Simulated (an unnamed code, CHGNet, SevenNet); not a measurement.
# Volume per atom of Zr2Si (I4/mcm, No. 140, 6 atoms in the cell; start mp-1278) at several levels of theory

No measured value is used here.

```csv
level (code),value (Å³/atom)
CHGNet 0.3.0,19.63
SevenNet-0,19.53
SevenNet-l3i5,19.51
LDA (unnamed code),18.43
PBE (unnamed code),19.43
PBEsol (unnamed code),18.85
PBE-D3(BJ) (unnamed code),18.75
PBE-D4 (unnamed code),19.09
```

CHGNet 0.3.0, SevenNet-0, SevenNet-l3i5, LDA, PBE, PBEsol, PBE-D3(BJ), PBE-D4: the relaxation could not lower the start's symmetry, so the cell can be a saddle point above a distorted one. The unnamed code's density-functional and Hartree–Fock values are scalar-relativistic unless marked +SOC, with PAW data made under PBE.

Machine-learned potentials (CHGNet 0.3.0, SevenNet-0, SevenNet-l3i5) are trained on DFT data: a solid inside that data is no test of them.

A start named mp-… is a Materials Project structure, which need not be a measured phase.

The unnamed code is a program for electronic structure.
